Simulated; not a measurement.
Level of theory: PBE (plane waves to 420 eV, PAW).

Plane-averaged electrostatic potential energy along the normal, in eV from the Fermi level, for the (110) surface of silicon, Ge on all surface atoms, no caps (bottom of the slab: built like the top, H on every dangling bond, free):

```csv
z (Å),V (eV)
3.73,4.55
4.02,4.55
4.31,4.55
4.59,4.55
4.88,4.55
5.17,4.55
5.45,4.55
5.74,4.55
6.03,4.54
6.31,4.53
6.60,4.51
6.89,4.46
7.18,4.34
7.46,4.02
7.75,3.23
8.04,1.32
8.32,0.65
8.61,-0.49
8.90,-4.60
9.19,-8.10
9.47,-8.62
9.76,-5.97
10.05,-2.14
10.33,-0.66
10.62,-2.51
10.91,-6.40
11.19,-8.84
11.48,-8.09
11.77,-4.66
12.06,-1.18
12.34,-0.73
12.63,-3.50
12.92,-7.30
13.20,-8.94
13.49,-7.30
13.78,-3.50
14.06,-0.70
14.35,-1.12
14.64,-4.56
14.93,-8.01
15.21,-8.80
15.50,-6.39
15.79,-2.47
16.07,-0.50
16.36,-1.77
16.65,-5.58
16.94,-8.50
17.22,-8.40
17.51,-5.35
17.80,-1.58
18.08,-0.48
18.37,-2.61
18.66,-6.50
18.94,-8.73
19.23,-7.75
19.52,-4.20
19.81,-0.86
20.09,-0.59
20.38,-3.48
20.67,-7.17
20.95,-8.59
21.24,-6.72
21.53,-2.69
21.81,0.38
22.10,0.65
22.39,-1.80
22.68,-4.92
22.96,-6.82
23.25,-6.46
23.54,-3.97
23.82,-0.36
24.11,2.56
24.40,3.88
24.69,4.50
24.97,4.79
25.26,4.92
25.55,4.99
25.83,5.02
26.12,5.03
26.41,5.04
26.69,5.04
26.98,5.04
27.27,5.04
27.56,5.04
```

Set-up: 18 atoms, 14.7 Å thick at the start with caps and adatoms; mesh 7x5x1; 0.025 eV smearing; dipole correction on; 4 atoms held, the rest relaxed; start symmetry kept, larger cells not searched; no spin (no spin-polarised run to compare, though such a face may carry moments), no spin-orbit, no U. The slab shows no gap on its mesh. In PBE it is, or lies within 0.01 eV a 1x1 cell of, the lowest of the 2 structures of its composition computed so far; subsurface sites and larger cells were not tried.

Question: The surface cell has an area of 21.16 Å². What dipole along the normal does the step between the two vacuum levels imply?

Answer: the top vacuum level lies 0.49 eV above the bottom one; p = −ε₀ A ΔV (ε₀ = 0.005526 e/(V·Å)) gives -0.06 e·Å a cell.
